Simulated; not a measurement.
**ScCl3 (R-3, No. 148)**

Level of theory: r²SCAN+rVV10 (PAW).

Cell: relaxed at this level.

```
Quantity                        Result
-------------------------  -----------
interlayer binding energy  10.9 meV/Å²
layer repeat distance          5.860 Å
gap between the layers         3.036 Å
```

Computed values are for the static lattice.

Computing time: about 7 core-minutes (a rough figure).
